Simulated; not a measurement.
We look at the formation energy of the neutral B_i in TiSi2 (Fddd). Reaction: B (R-3m) + 16 TiSi2 (Fddd) → cell A.

Cell A: a supercell of 48 sites of TiSi2 (Fddd) with B off the lattice sites (4 Si at 2.00–2.05 Å and 4 Ti at 2.49–2.64 Å); an odd number of electrons; spin state with PBE: no moments, k-point mesh 3×3×3.
```yaml
crystal:
  lattice:
    - [9.61475, 0.00000, 0.00000]
    - [0.00000, 8.27057, 0.00000]
    - [0.00000, 0.00000, 8.55964]
  atoms:
    - { symbol: Ti, position: [0.25061, 0.99938, 0.99996] }
    - { symbol: Ti, position: [0.37521, 0.24938, 0.25034] }
    - { symbol: Si, position: [0.24883, 0.33624, 0.00032] }
    - { symbol: Si, position: [0.24815, 0.66490, 0.99428] }
    - { symbol: Si, position: [0.37353, 0.91327, 0.25260] }
    - { symbol: Si, position: [0.36388, 0.58300, 0.24015] }
    - { symbol: Ti, position: [0.24724, 0.49632, 0.49998] }
    - { symbol: Ti, position: [0.38042, 0.75044, 0.74750] }
    - { symbol: Si, position: [0.24857, 0.83723, 0.49950] }
    - { symbol: Si, position: [0.25106, 0.16145, 0.49964] }
    - { symbol: Si, position: [0.37430, 0.41164, 0.75177] }
    - { symbol: Si, position: [0.37320, 0.08841, 0.75015] }
    - { symbol: Ti, position: [0.00300, 0.00338, 0.49998] }
    - { symbol: Ti, position: [0.12512, 0.24986, 0.74920] }
    - { symbol: Si, position: [0.99918, 0.33826, 0.49964] }
    - { symbol: Si, position: [0.00168, 0.66247, 0.49950] }
    - { symbol: Si, position: [0.12637, 0.91293, 0.74900] }
    - { symbol: Si, position: [0.12386, 0.58679, 0.74900] }
    - { symbol: Ti, position: [0.99962, 0.50033, 0.99996] }
    - { symbol: Ti, position: [0.12512, 0.74986, 0.24768] }
    - { symbol: Si, position: [0.00209, 0.83481, 0.99428] }
    - { symbol: Si, position: [0.00140, 0.16347, 0.00032] }
    - { symbol: Si, position: [0.12313, 0.41078, 0.24885] }
    - { symbol: Si, position: [0.12711, 0.08893, 0.24885] }
    - { symbol: Ti, position: [0.75142, 0.00157, 0.00321] }
    - { symbol: Ti, position: [0.87502, 0.25033, 0.25033] }
    - { symbol: Si, position: [0.75106, 0.33735, 0.00167] }
    - { symbol: Si, position: [0.75166, 0.66706, 0.00641] }
    - { symbol: Si, position: [0.88636, 0.91673, 0.24015] }
    - { symbol: Si, position: [0.87671, 0.58644, 0.25260] }
    - { symbol: Ti, position: [0.74729, 0.50676, 0.50255] }
    - { symbol: Ti, position: [0.86982, 0.74927, 0.74750] }
    - { symbol: Si, position: [0.77419, 0.85884, 0.48233] }
    - { symbol: Si, position: [0.75067, 0.16738, 0.50183] }
    - { symbol: Si, position: [0.87703, 0.41130, 0.75015] }
    - { symbol: Si, position: [0.87593, 0.08807, 0.75176] }
    - { symbol: Ti, position: [0.50294, 0.99295, 0.50255] }
    - { symbol: Ti, position: [0.62512, 0.24985, 0.75139] }
    - { symbol: Si, position: [0.49956, 0.33231, 0.50184] }
    - { symbol: Si, position: [0.47606, 0.64084, 0.48234] }
    - { symbol: Si, position: [0.61674, 0.93112, 0.76920] }
    - { symbol: Si, position: [0.63349, 0.56859, 0.76920] }
    - { symbol: Ti, position: [0.49881, 0.49814, 0.00321] }
    - { symbol: Ti, position: [0.62512, 0.74986, 0.25630] }
    - { symbol: Si, position: [0.49857, 0.83265, 0.00641] }
    - { symbol: Si, position: [0.49918, 0.16236, 0.00168] }
    - { symbol: Si, position: [0.62515, 0.41184, 0.25169] }
    - { symbol: Si, position: [0.62509, 0.08786, 0.25170] }
    - { symbol: B, position: [0.62512, 0.74986, 0.60686] }
```

Reference: B (R-3m), 12 atoms in the cell, k-point mesh 8×8×8 on the run's own vectors. Conventional cell: a = 4.899 Å, b = 4.899 Å, c = 12.546 Å, α = 90.00°, β = 90.00°, γ = 120.00°.

Reference: TiSi2 (Fddd), 48 atoms in the cell, the relaxed perfect crystal repeated, atoms not moved again; spin state with PBE: run without spin, k-point mesh 3×3×3 on the run's own vectors.

Computed with an electronic-structure code (plane waves, PAW), the program's default PAW set, cutoff 420 eV. The structures are at rest with PBE, within the held lattices. Neutral cells; Fermi-Dirac smearing of at most 0.05 eV in the solids, energies taken to zero width. Larger cells are relaxed from a start prepared with the learned potential CHGNet, on a coarser mesh till forces fall under 0.03 eV/Å, which some starts already meet. A dispersion term (D3(BJ), or D4 for r2SCAN) was computed beside these levels and is taken off wherever the name lacks it. Space groups of crystals are read within 0.01 Å. Nuclei at rest; no vibrational terms. The structures are the rest points that the relaxations reached, not proven lowest. No correction for cell size. Mesh and cell size may move defect energies by 0.1 eV or more. The value holds for the reservoirs listed; other chemical potentials shift it. Cell A has symmetry P2 within 0.02 Å and got no random move, so less symmetric positions, which may lie lower, weren't tried.

What value does PBE give?

0.76 eV, for B (R-3m) + 16 TiSi2 (Fddd) → cell A.

The program is a quantum-chemistry and plane-wave code.
